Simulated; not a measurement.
The reference is PbS in the rock salt structure (space group Fm-3m, No. 225; a = 5.903 Å).

Levels (PAW): PBEsol (420 eV, without spin-orbit coupling); r2SCAN (500 eV, without spin-orbit coupling); HSE06 (420 eV, no SOC).

One geometry, relaxed with PBEsol, under each level:

| level | band gap | lowest conduction level above the VBM at special points | electron mass | hole mass | pressure |
|---|---|---|---|---|---|
| PBEsol | 0.19 eV | L 0.19 eV; W 2.08 eV; U 3.23 eV; K 3.23 eV | 0.070 mₑ along k, 0.15 mₑ across (at L) | – | 0.00 GPa |
| r2SCAN | 0.55 eV | L 0.55 eV; W 2.42 eV; U 3.58 eV; K 3.58 eV | 0.15 mₑ along k, 0.17 mₑ across (at L) | 0.18 mₑ along k, 0.11 mₑ across (at L) | 2.27 GPa |
| HSE06 | 0.72 eV | L 0.72 eV; W 2.70 eV; U 3.90 eV; Γ 6.05 eV | – | – | – |

Single points use the geometry relaxed with PBEsol. Their cutoffs differ, which shifts pressures a little. HSE06 gaps are upper bounds (no full band path). Spin-orbit coupling, missing from the scalar runs, can matter with Pb. Effective masses come from finite differences of ±0.01 Å⁻¹. Along k means along the line from Γ to the band edge. Stability against distortions was not tested. PbS is truly a narrow-gap semiconductor, and spin-orbit coupling would lower these gaps markedly, so they shouldn't be set directly against measurement.
